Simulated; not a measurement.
Input and output of a self-consistent single point for KVF3 (P4mm, 5 atoms in the cell) (unnamed code)

Computed with LDA (PW92), default PAW files made with PBE (plane waves; the unnamed code).

Input:

Unnamed-code input:
```yaml
# KVF3
crystal:
  lattice:
    - [4.15000700, 0.00000000, 0.00000000]
    - [0.00000000, 4.15000700, 0.00000000]
    - [0.00000000, 0.00000000, 4.15000700]
  atoms:
    - { symbol: K, position_ang: [0.00000000, 0.00000000, 0.04999928] }
    - { symbol: V, position_ang: [2.07500350, 2.07500350, 2.07500350], spin: 2.0 }
    - { symbol: F, position_ang: [0.00000000, 2.07500350, 2.07500350] }
    - { symbol: F, position_ang: [2.07500350, 0.00000000, 2.07500350] }
    - { symbol: F, position_ang: [2.07500350, 2.07500350, 0.00000000] }
basis:
  ecutwfc: 420.0 eV
kpoints:
  mp_grid:
    grid: [5, 5, 5]
hamiltonian:
  xc: lda
  pseudopotentials:
    kind: paw
magnetization:
  spin_polarized: true
scf:
  occupations:
    method: fermi_dirac
    width: 0.01 eV
output:
  forces: true
  eigenvalues: true
  stress: true
```

The program printed (abridged):

```
WARN dft: RAYON_NUM_THREADS=1 ignored (pool sized by the plan → 1); use --threads N
Pseudopotentials: kind: paw
Pseudopotential: K, paw, valence charge 9
Pseudopotential: V, paw, valence charge 13
Pseudopotential: F, paw, valence charge 7
Crystal: 5 atoms, lattice volume = 71.474 Å³
Basis set: ecut = 420 eV, 1365 PW (Γ)
Bands: 28, of which v1, the nominal top of the filled ones, is band 22 counted from 1 (21 counted from 0)
Symmetry: 8 space group operations
Space group: P4mm (ITA 99), of the structure as read, at distance tolerance 4.2e-5 Å
Magnetic group: BNS 99.163 (UNI 823), of the structure as read, at distance tolerance 4.2e-5 Å
k-points: 18 of 125 (time reversal used)
PAW frozen core: K, regenerated for the run's functional, and the local potential with it
PAW frozen core: V, regenerated for the run's functional, and the local potential with it
PAW frozen core: F, regenerated for the run's functional, and the local potential with it
Initial density: superposition of atomic densities (chi_scale 0.1, normalization cell, long waves kept (reshape's long-wave potential 0.00 eV rms))
Starting moments: Σ|m| = 2 μB on 1 of 5 sites
Initial wavefunctions: pseudopotential atomic-orbital guess
Eigensolver: davidson
Functional: x = slater, c = lda
SCF iter   1: F=—  HF=-6748.404122 eV  |F-HF|=—  |Δ(HF+E_count)|=         —  Δρ=1.48e-1 (↑1.48e-1 ↓9.45e-2)  dr2=3.28e1  dr2_m=1.69e0  M=3.000 μB ∫|m|=3.114 μB  β_m=0.30  ethr=3.10e-3  ⟨swp⟩=6.1  Hψ=4134  notcnv=0
Mixer restart at iter 1: flushing history
all-band conjugate gradients solve this SCF's bands
preconditioner: auto → Resta (q_TF=auto, 2.507 Å⁻¹)
spin=Collinear: Resta preconditioning applied to the charge; magnetization (m = ρ↑ − ρ↓) channel mixes plain (no charge-response kernel on spin).
SCF iter   2: F=—  HF=-6743.554247 eV  |F-HF|=—  |Δ(HF+E_count)|=    4.85e0  Δρ=6.01e-2 (↑6.01e-2 ↓2.46e-2)  dr2=4.19e0  dr2_m=5.66e-1  M=3.000 μB ∫|m|=3.055 μB  β_m=0.37  ethr=3.10e-3  ⟨swp⟩=3.4  Hψ=2429  notcnv=0  defer=56
SCF iter   3: F=—  HF=-6742.663856 eV  |F-HF|=—  |Δ(HF+E_count)|=   8.90e-1  Δρ=2.45e-2 (↑2.45e-2 ↓1.21e-2)  dr2=7.40e-1  dr2_m=9.24e-2  M=3.000 μB ∫|m|=3.043 μB  β_m=0.57  ethr=3.10e-3  ⟨swp⟩=2.9  Hψ=2202  notcnv=0  defer=61
SCF iter   4: F=—  HF=-6742.359779 eV  |F-HF|=—  |Δ(HF+E_count)|=   3.04e-1  Δρ=6.78e-3 (↑6.78e-3 ↓4.74e-3)  dr2=5.64e-2  dr2_m=2.64e-3  M=3.000 μB ∫|m|=3.042 μB  β_m=0.78  ethr=1.72e-3  ⟨swp⟩=2.8  Hψ=2109  notcnv=0  defer=58
SCF iter   5: F=—  HF=-6742.359921 eV  |F-HF|=—  |Δ(HF+E_count)|=   1.42e-4  Δρ=1.01e-3 (↑1.01e-3 ↓9.49e-4)  dr2=3.22e-3  dr2_m=1.58e-5  M=3.000 μB ∫|m|=3.043 μB  β_m=0.87  ethr=1.31e-4  ⟨swp⟩=3.1  Hψ=2031  notcnv=0  defer=58
SCF iter   6: F=—  HF=-6742.359609 eV  |F-HF|=—  |Δ(HF+E_count)|=   3.12e-4  Δρ=6.27e-4 (↑6.27e-4 ↓2.84e-4)  dr2=3.71e-4  dr2_m=3.73e-5  M=3.000 μB ∫|m|=3.043 μB  β_m=0.93  ethr=7.48e-6  ⟨swp⟩=2.8  Hψ=1750  notcnv=0  defer=58
SCF iter   7: F=—  HF=-6742.359641 eV  |F-HF|=—  |Δ(HF+E_count)|=   3.19e-5  Δρ=2.12e-4 (↑2.12e-4 ↓2.11e-4)  dr2=7.32e-5  dr2_m=1.78e-6  M=3.000 μB ∫|m|=3.043 μB  β_m=0.87  ethr=8.64e-7  ⟨swp⟩=2.1  Hψ=1954  notcnv=0  defer=58
SCF iter   8: F=—  HF=-6742.359623 eV  |F-HF|=—  |Δ(HF+E_count)|=   1.89e-5  Δρ=9.04e-5 (↑8.62e-5 ↓9.04e-5)  dr2=1.27e-5  dr2_m=1.80e-7  M=3.000 μB ∫|m|=3.043 μB  β_m=0.76  ethr=1.70e-7  ⟨swp⟩=2.0  Hψ=1665  notcnv=0  defer=58
SCF iter   9: F=—  HF=-6742.359619 eV  |F-HF|=—  |Δ(HF+E_count)|=   3.09e-6  Δρ=2.12e-5 (↑1.90e-5 ↓2.12e-5)  dr2=8.25e-7  dr2_m=1.85e-8  M=3.000 μB ∫|m|=3.043 μB  β_m=0.76  ethr=2.95e-8  ⟨swp⟩=2.1  Hψ=1556  notcnv=0  defer=58
SCF iter  10: F=—  HF=-6742.359619 eV  |F-HF|=—  |Δ(HF+E_count)|=   9.02e-8  Δρ=5.96e-6 (↑5.96e-6 ↓4.29e-6)  dr2=8.35e-8  dr2_m=5.11e-9  M=3.000 μB ∫|m|=3.043 μB  β_m=0.88  ethr=1.92e-9  ⟨swp⟩=2.3  Hψ=1784  notcnv=0  defer=58
SCF iter  11: F=-6742.359619 eV  HF=-6742.359619 eV  |F-HF|=1.78e-9  |Δ(HF+E_count)|=   1.85e-8  Δρ=1.43e-6 (↑1.43e-6 ↓9.83e-7)  dr2=5.58e-9  dr2_m=1.35e-10  M=3.000 μB ∫|m|=3.043 μB  ethr=1.94e-10  ⟨swp⟩=7.4  Hψ=4027  notcnv=0
SCF 1 converged in 11 iterations: F = -6742.359619 eV  dr2 = 5.58e-9
SCF converged after 11 iterations
Magnetization: 3.0000 μB (23.0000 up, 20.0000 down)
Absolute magnetization: 3.0468 μB (∫|ρ↑−ρ↓|, with the PAW one-centre terms)
Spin contamination: 0.0040 ħ² per cell (⟨S²⟩ above its minimum at these occupations)
Per-site moments (μB) at R_I (Å): [(0.005005039268055077, 1.19598551672987), (2.19756207653351, 0.85593894375), (0.033473041476273335, 0.85593894375), (0.03347304147627359, 0.85593894375), (0.03348971815512623, 0.85593894375)]
Free energy (F): -6742.359619 eV
Harris-Foulkes:  -6742.359619 eV  (|F-HF|=1.78e-9)
Internal energy: -6742.359619 eV  (E = F + TS)
E sigma→0 (E₀):  -6742.359619 eV
Fermi energy:    8.778684 eV
--- Per-component energies (eV) ---
  E_band       = -425.029526
  E_kinetic    = 1202.293808
  E_local      = -3708.690273  (includes V_loc(G=0)·N_el)
  E_nonlocal   = 209.212634
  E_hartree    = 1467.986460
  E_xc         = -493.579413
  E_vxc        = -627.837515  (∫ρ·V_xc dr)
  E_paw        = -2371.095833  (= ΣΔE_a)
  E_vpaw       = -435.989068  (= ΣTr[D̂ρ^β])
  E_aug_tail   = 0.006220  (compensation charges beyond the density's cutoff)
  E_ewald      = -3049.436628
  E_core_change = 0.943405  (= ΣΔE_core)
  E_smearing   = -0.000000  (= −TS)
  E_closure    = 0.000000  (closes the sum)
  Σ components = -6742.359619   (vs F -6742.359619, Δ=0.00e0)
--- Forces (eV/Å), atoms counted from 1 ---
  atom   1  K     -0.00000000     0.00000000    -0.03422351
  atom   2  V     -0.00000000     0.00000000     0.04017978
  atom   3  F      0.00000000     0.00000000    -0.00921287
  atom   4  F      0.00000000     0.00000000    -0.00921287
  atom   5  F     -0.00000000     0.00000000     0.01246734
  max |Σ_I F_I| component: 2.12e-6 eV/Å
--- Stress (GPa, compression-positive) ---
       -6.844971       0.000000      -0.000000
        0.000000      -6.844971       0.000000
       -0.000000       0.000000      -6.844299
  P = ⅓ Tr σ = -6.8447 GPa (-68.447 kbar)
  The stress holds the Pulay correction. Without it, at fixed plane waves, as pw.x and ABINIT print it: P = -7.5749 GPa
--- Band table (eV; the first three rows and the last of 36) ---
  k-point 0 ↑: bands = ["-56.1950", "-30.4386", "-30.4386", "-30.4384", "-22.8591", "-17.0576", "-16.6609", "-16.6595", "-6.5437", "-6.5437", "-6.5430", "0.4638", "0.4638", "0.4642", "1.8103", "1.8109", "1.8109", "2.0066", "2.0067", "2.0067", [...]
  k-point 1 ↑: bands = ["-56.1949", "-30.4488", "-30.4384", "-30.4384", "-22.8534", "-17.0165", "-16.6589", "-16.6440", "-6.5469", "-6.5323", "-6.5323", "0.2472", "0.4976", "0.4976", "1.6293", "1.6859", "1.6859", "1.7399", "1.9418", "1.9418", [...]
  k-point 2 ↑: bands = ["-56.1947", "-30.4654", "-30.4381", "-30.4381", "-22.8441", "-16.9651", "-16.6555", "-16.6022", "-6.5528", "-6.5137", "-6.5137", "-0.1409", "0.5732", "0.5732", "1.1757", "1.4394", "1.4394", "1.6323", "1.8764", "1.8764", [...]
  k-point 17 ↓: bands = ["-53.6590", "-28.0119", "-28.0119", "-28.0116", "-22.8211", "-16.5425", "-16.5003", "-16.4987", "-6.6529", "-6.6522", "-6.6272", "-0.4943", "0.4474", "0.4485", "0.7543", "0.8455", "0.8457", "2.3451", "2.3464", "2.3920", [...]
```

The run converged in 11 iterations.

The starting cell comes from a database of computed structures (which also holds hypothetical and non-ambient phases and stackings), without a prior relaxation at this level. Its lattice was rescaled by up to half a per cent. One atom was moved a little off its site on purpose. With one magnetic atom in the cell only a parallel order is possible. With a pressure of about -7 GPa the cell is away from its equilibrium volume at this level. The unnamed code's pressure includes its estimate of the finite-basis (Pulay) stress. Without the estimate this run gives -7.57 GPa.
